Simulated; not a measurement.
Output of an unnamed-code run (abridged):

```
WARN basis.ecutwfc = 420 eV, the default
WARN dft: RAYON_NUM_THREADS=1 ignored (pool sized by the plan → 1); use --threads N
Pseudopotentials: kind: paw
Pseudopotential: Au, paw, valence charge 19
Pseudopotential: Br, paw, valence charge 7
Crystal: 8 atoms, lattice volume = 235.610 Å³
Basis set: ecut = 420 eV, 4627 PW (Γ), exchange–correlation on 96×96×96 points (8 copies of the dense FFT grid, shifted against one another)
Bands: 63, of which v1, the nominal top of the filled ones, is band 52 counted from 1 (51 counted from 0)
Symmetry: 16 space group operations
Space group: I41/amd (ITA 141), of the structure as read, at distance tolerance 6.2e-5 Å
k-points: 6 of 27
PAW frozen core: Au, regenerated for the run's functional, and the local potential with it
PAW frozen core: Br, regenerated for the run's functional, and the local potential with it
Initial density: superposition of atomic densities (chi_scale 0.1, normalization cell, long waves kept (reshape's long-wave potential 0.04 eV rms))
Initial wavefunctions: pseudopotential atomic-orbital guess
Eigensolver: davidson
Functional: x = pbesol(κ = 0.804, μ = 0.12345679012345678), c = pbesol(β = 0.046)
SCF iter   1: F=—  HF=-62982.058949 eV  |F-HF|=—  |Δ(HF+E_count)|=         —  Δρ=3.06e-2  dr2=2.00e0  ethr=3.10e-3  ⟨swp⟩=5.0  Hψ=1308  notcnv=0  defer=51
all-band conjugate gradients solve this SCF's bands
preconditioner: auto → Resta (q_TF=auto, 2.381 Å⁻¹)
SCF iter   2: F=—  HF=-62981.576708 eV  |F-HF|=—  |Δ(HF+E_count)|=   4.82e-1  Δρ=1.47e-2  dr2=5.42e-1  ethr=1.93e-3  ⟨swp⟩=2.0  Hψ=450  notcnv=0  defer=53
SCF iter   3: F=—  HF=-62981.405244 eV  |F-HF|=—  |Δ(HF+E_count)|=   1.71e-1  Δρ=2.84e-3  dr2=2.85e-2  ethr=5.21e-4  ⟨swp⟩=2.2  Hψ=540  notcnv=0  defer=52
SCF iter   4: F=—  HF=-62981.400630 eV  |F-HF|=—  |Δ(HF+E_count)|=   4.61e-3  Δρ=1.14e-3  dr2=5.94e-3  ethr=2.74e-5  ⟨swp⟩=2.0  Hψ=650  notcnv=0  defer=54
SCF iter   5: F=—  HF=-62981.401194 eV  |F-HF|=—  |Δ(HF+E_count)|=   5.64e-4  Δρ=2.66e-4  dr2=2.44e-4  ethr=5.71e-6  ⟨swp⟩=2.0  Hψ=570  notcnv=0  defer=54
SCF iter   6: F=—  HF=-62981.401414 eV  |F-HF|=—  |Δ(HF+E_count)|=   2.21e-4  Δρ=6.32e-5  dr2=1.19e-5  ethr=2.35e-7  ⟨swp⟩=2.0  Hψ=563  notcnv=0  defer=52
SCF iter   7: F=—  HF=-62981.401252 eV  |F-HF|=—  |Δ(HF+E_count)|=   1.62e-4  Δρ=1.39e-5  dr2=5.96e-7  ethr=1.14e-8  ⟨swp⟩=2.0  Hψ=561  notcnv=0  defer=40
SCF iter   8: F=-62981.401254 eV  HF=-62981.401254 eV  |F-HF|=2.78e-8  |Δ(HF+E_count)|=   1.19e-6  Δρ=2.31e-6  dr2=1.36e-8  ethr=9.62e-11  ⟨swp⟩=14.7  Hψ=2134  notcnv=0
SCF 1 converged in 8 iterations: F = -62981.401254 eV  dr2 = 1.36e-8
SCF converged after 8 iterations
Free energy (F): -62981.401254 eV
Harris-Foulkes:  -62981.401254 eV  (|F-HF|=2.78e-8)
Internal energy: -62981.401254 eV  (E = F + TS)
E sigma→0 (E₀):  -62981.401254 eV
Fermi energy:    6.125906 eV
--- Per-component energies (eV) ---
  E_band       = -1831.796468
  E_kinetic    = 2835.885566
  E_local      = -14266.746502  (includes V_loc(G=0)·N_el)
  E_nonlocal   = 617.572724
  E_hartree    = 6036.196653
  E_xc         = -1626.637481
  E_vxc        = -1467.908007  (∫ρ·V_xc dr)
  E_paw        = -47442.527694  (= ΣΔE_a)
  E_vpaw       = -1623.000085  (= ΣTr[D̂ρ^β])
  E_aug_tail   = 0.006398  (compensation charges beyond the density's cutoff)
  E_ewald      = -9136.758108
  E_core_change = 1.607192  (= ΣΔE_core)
  E_smearing   = -0.000000  (= −TS)
  E_closure    = -0.000000  (closes the sum)
  Σ components = -62981.401254   (vs F -62981.401254, Δ=0.00e0)
--- Forces (eV/Å), atoms counted from 1 ---
  atom   1  Au    -0.00000000    -0.00000000     0.00000000
  atom   2  Au     0.00000000    -0.00000000    -0.00000000
  atom   3  Au     0.00000000     0.00000000     0.00000000
  atom   4  Au     0.00000000    -0.00000000     0.00000000
  atom   5  Br     0.00000000    -0.00000000     0.19625854
  atom   6  Br    -0.00000000     0.00000000     0.19625854
  atom   7  Br     0.00000000    -0.00000000    -0.19625854
  atom   8  Br     0.00000000     0.00000000    -0.19625854
  max |Σ_I F_I| component: 5.20e-18 eV/Å
--- Stress (GPa, compression-positive) ---
       -1.110015      -0.000000      -0.000000
       -0.000000      -1.110015       0.000000
       -0.000000      -0.000000      -1.649979
  P = ⅓ Tr σ = -1.2900 GPa (-12.900 kbar)
  The stress holds the Pulay correction. Without it, at fixed plane waves, as pw.x and ABINIT print it: P = -1.3113 GPa
--- Band table (eV; the first three rows and the last of 6) ---
  k-point 0: bands = ["-98.0295", "-98.0292", "-98.0292", "-98.0291", "-49.6801", "-49.6794", "-49.6738", "-49.6738", "-49.2603", "-49.2481", "-49.2481", "-49.2419", "-49.1894", "-49.1858", "-49.1858", "-49.1821", "-9.4341", "-9.1963", "-8.7785", [...]
  k-point 1: bands = ["-98.0295", "-98.0293", "-98.0292", "-98.0291", "-49.6785", "-49.6780", "-49.6754", "-49.6752", "-49.2572", "-49.2511", "-49.2465", "-49.2433", "-49.1886", "-49.1868", "-49.1849", "-49.1831", "-9.2733", "-9.1049", "-8.9432", [...]
  k-point 2: bands = ["-98.0295", "-98.0293", "-98.0292", "-98.0291", "-49.6798", "-49.6782", "-49.6753", "-49.6738", "-49.2579", "-49.2489", "-49.2480", "-49.2433", "-49.1887", "-49.1860", "-49.1859", "-49.1829", "-9.3096", "-9.1754", "-8.9109", [...]
  k-point 5: bands = ["-98.0294", "-98.0293", "-98.0292", "-98.0292", "-49.6797", "-49.6783", "-49.6753", "-49.6738", "-49.2546", "-49.2503", "-49.2478", "-49.2450", "-49.1878", "-49.1861", "-49.1858", "-49.1841", "-9.2401", "-9.0973", "-9.0044", [...]
```

The structure:

```xyz
8
Lattice="-3.5847 3.5847 4.5839 3.5847 -3.5847 4.5839 3.5847 3.5847 -4.5839" Properties=species:S:1:pos:R:3 pbc="T T T"
Au     1.7923     3.5847     3.4380
Au     0.0000     1.7923     1.1460
Au    -1.7923     3.5847     3.4380
Au     0.0000     5.3770     1.1460
Br     3.5847     0.0000     4.1011
Br     0.0000     0.0000     6.3930
Br     0.0000     0.0000     2.7748
Br     3.5847     0.0000     0.4829
```

What input produced this log?

Other spellings and defaults could give the same log, and not every line can be read from it. The input that was run (DFT, PBEsol, plane waves, PAW files made with PBE):

Unnamed-code input:
```yaml
crystal:
  lattice:
    - [-3.584660, 3.584660, 4.583935]
    - [3.584660, -3.584660, 4.583935]
    - [3.584660, 3.584660, -4.583935]
  atoms:
    - { symbol: Au, position: [0.875000, 0.625000, 0.750000] }
    - { symbol: Au, position: [0.375000, 0.125000, 0.250000] }
    - { symbol: Au, position: [0.875000, 0.125000, 0.250000] }
    - { symbol: Au, position: [0.875000, 0.125000, 0.750000] }
    - { symbol: Br, position: [0.447330, 0.947330, 0.500000] }
    - { symbol: Br, position: [0.697330, 0.697330, 0.000000] }
    - { symbol: Br, position: [0.302670, 0.302670, 0.000000] }
    - { symbol: Br, position: [0.052670, 0.552670, 0.500000] }
kpoints:
  mp_grid: { grid: [3, 3, 3] }
hamiltonian:
  xc: pbesol
  pseudopotentials: { paw: { folder: ./paw }, kind: paw }
scf:
  occupations: { method: fixed }
output:
  forces: true
  eigenvalues: true
  stress: true
```

The starting cell comes from a database of computed structures (which also holds hypothetical and non-ambient phases and stackings), without a prior relaxation at this level. Spin-orbit coupling is off. The unnamed code's pressure includes its estimate of the finite-basis (Pulay) stress.

The unnamed code is an electronic-structure program.
